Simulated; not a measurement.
Take a hypothetical metallic form of B, not boron's ground-state structure (space group Cmce, No. 64; a = 2.925 Å, b = 5.306 Å, c = 3.249 Å) as the base. Axes: x, y, z lie along a, b, c of the conventional cell.

Level of theory: PBEsol (PAW; 420 eV plane waves; scalar-relativistic without spin-orbit coupling).

One change was made to it. Results:

```csv
quantity,base,after
pressure,0.0 GPa,-6.0 GPa
energy relative to the base (free energy F),0 meV/atom,+6.5 meV/atom
largest internal atomic displacement,–,0.002 Å
```

**Question.** Which change produced these results?
A) isotropic strain +3.60 %
B) strain tensor (xx, yy, zz, yz, xz, xy) = (+0.94, −1.08, −0.70, −0.30, −0.04, +0.50) %
C) uniaxial strain ε_xx = +2.44 %
D) uniaxial strain ε_zz = −1.02 %

**Answer.** C, uniaxial strain ε_xx = +2.44 %. For comparison, the energy relative to the base in the other runs: uniaxial strain ε_zz = −1.02 % gives +1.4 meV/atom; isotropic strain +3.60 % gives +57 meV/atom; strain tensor (xx, yy, zz, yz, xz, xy) = (+0.94, −1.08, −0.70, −0.30, −0.04, +0.50) % gives +3.4 meV/atom.

For a metal this mesh is rough: anisotropic stresses are uncertain by several tenths of a GPa, and small strain energies follow. Relaxations keep the symmetry of their start, so a distortion to a lower symmetry or another phase is not found.
